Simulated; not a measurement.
## What uniaxial strain ε_xx = +5.75 % does to Ru

Base system: Ru in the hcp (Mg type) structure (space group P6_3/mmc, No. 194; a = 2.722 Å, c = 4.294 Å; relaxed with 0.1 eV smearing). Axes: x lies along a and z along c of the hexagonal cell.

Now apply this change: uniaxial strain ε_xx = +5.75 %, all other strain components held at zero; the atoms relax in the strained cell.

Level of theory: plane-wave PAW DFT at the PBE level (unnamed code 420 eV), no spin-orbit coupling. Γ-centred 24×24×14 mesh, Fermi–Dirac width 0.1 eV.

- Volume per atom = 14.57 Å³ (base 13.78 Å³)
- Space group = Cmcm (No. 63) (base P6_3/mmc (No. 194))
- Shortest interatomic distance = 2.671 Å (base 2.661 Å)
- Energy relative to the base (free energy F) = +67 meV/atom
- Pressure (mean of the normal stresses, compression positive) = -14.1 GPa (base 0.0 GPa)
- Band gap = zero (base zero)
- Stress (xx, yy, zz, yz, xz, xy; compression positive) = (-24.6, -9.0, -8.7, 0.0, 0.0, 0.0) GPa

Stability against distortions was not tested. All final runs are without spin polarisation.
